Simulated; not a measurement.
The reference is BeO in the wurtzite structure (space group P6_3mc, No. 186; a = 2.712 Å, c = 4.404 Å).

(Cell as relaxed with PBE.)

Levels (PAW, earlier PAW set): PBE (420 eV, no SOC); r2SCAN (500 eV, scalar-relativistic without spin-orbit coupling).

Each level relaxes its own structure.

```tsv
base	PBE	r2SCAN
volume per atom	7.01 Å³	6.85 Å³
lattice parameter a	2.712 Å	2.690 Å
band gap	7.46 eV	8.55 eV
```

Modification: a hydrostatic pressure of 10 GPa.

| quantity | PBE | r2SCAN |
|---|---|---|
| electron mass | 0.54 mₑ along c, 0.64 mₑ across (at Γ) | 0.53 mₑ along c, 0.62 mₑ across (at Γ) |
| mean gap deformation potential ΔEg/Δln V | -10.5 eV | -11.2 eV |
| valence-band top at Γ (three highest levels, from the VBM) | 0.00, -0.03, -0.03 eV | 0.00, -0.04, -0.04 eV |

PBE's mean gap deformation potential ΔEg/Δln V lies 0.75 eV above r2SCAN's. Neither level is exact; r2SCAN is the comparison here, not a measurement.

Load acts through the strain it causes; cell and atoms are relaxed under it. Masses are band curvatures over ±0.01 Å⁻¹ around the edge. Stability against distortions was not tested. No other phases were tried under pressure.
